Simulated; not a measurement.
# Pressure series in TiPbO3

The parent structure is TiPbO$_{3}$ in the cubic perovskite structure (space group Pm-3m, No. 221).

```xyz
5
Lattice="3.9664 0.0000 0.0000 0.0000 3.9664 0.0000 0.0000 0.0000 3.9664" Properties=species:S:1:pos:R:3 pbc="T T T"
Pb     0.0000     0.0000     0.0000
Ti     1.9832     1.9832     1.9832
O      0.0000     1.9832     1.9832
O      1.9832     1.9832     0.0000
O      1.9832     0.0000     1.9832
```

Cell and atoms are relaxed at each pressure.

Calculations: DFT with PBE, PAW potentials and a 420 eV plane-wave cutoff, scalar-relativistic without spin-orbit coupling.

Notes on the quantities. hole mass: principal values.

| variant | hole mass | lattice parameter a | gap character |
|---|---|---|---|
| base | 0.24, 0.77, 0.77 mₑ | 3.966 Å | indirect, X → Γ |
| P = −2 GPa | – | 3.982 Å | indirect, X → Γ |
| P = −1 GPa | 0.24, 0.77, 0.77 mₑ | 3.974 Å | indirect, X → Γ |
| P = 3 GPa | 0.23, 0.76, 0.76 mₑ | 3.944 Å | indirect, X → Γ |
| P = 15 GPa | 0.21, 0.74, 0.74 mₑ | 3.870 Å | direct at X |
| P = 30 GPa | – | 3.798 Å | direct at X |
| P = 50 GPa | 0.18, 0.70, 0.70 mₑ | 3.723 Å | direct at X |
| P = 75 GPa | 0.16, 0.68, 0.68 mₑ | 3.650 Å | direct at X |
| P = 100 GPa | – | 3.590 Å | direct at X |

With Pb present, leaving out spin-orbit coupling can shift gaps and masses markedly. Masses are band curvatures over ±0.01 Å⁻¹ around the edge; a dash marks a mass that was not reliably resolved. From −2 to 3 GPa the lowest conduction band is flat between Γ and X to within 0.01 eV, so the gap is only barely indirect there. Each relaxation kept the symmetry of its starting cell; stability was not tested. The cell may lie outside the range where this phase exists. Run without spin polarisation: TiPbO3.
